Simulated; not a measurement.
Adsorption energy and surface dipole of O on the 1x1 (111) surface of fluorite (cut with top plane F), one in a 2x2 cell, started at the site 'top Ca', worked from the runs' numbers; total energies count from the potentials' own zero.

Host crystal: fluorite, with a band gap (PBE, scalar-relativistic without spin-orbit coupling).

The numbers are results of HSE06, at the PBE geometry (plane waves to 420 eV, PAW), not measurements.

Model: 37-atom slab, 8.0 Å thick at the start under the adsorbate (thin: gaps and levels are the slab's own), 3x3x1 mesh, Fermi-Dirac 0.01 eV, dipole correction, single point; on the structure that PBE left under its start's symmetry; spin-polarised, ending with about 2.0 μB a cell; orders that need a larger cell were not tried, no spin-orbit, no U, no dispersion correction. The program's check for a lower electronic state was not made. It is one chosen start, not shown to be the lowest state of the adsorbate.

```csv
quantity,value
slab with the adsorbate,-41843.694 eV
"clean slab, same cell and mesh",-41281.578 eV
"reference, ½ O2(g)",-564.662 eV
area of the cell,52.59 Å²
change of the step from the bottom to the top vacuum level,-0.044 eV
```

Problem. What is the adsorption energy against this reference?

Solution. E(slab + adsorbate) − E(slab) − E(reference) = 2.55 eV, so in this state the adsorbate is less stable than in the reference, at a coverage of 1.90 a nm².
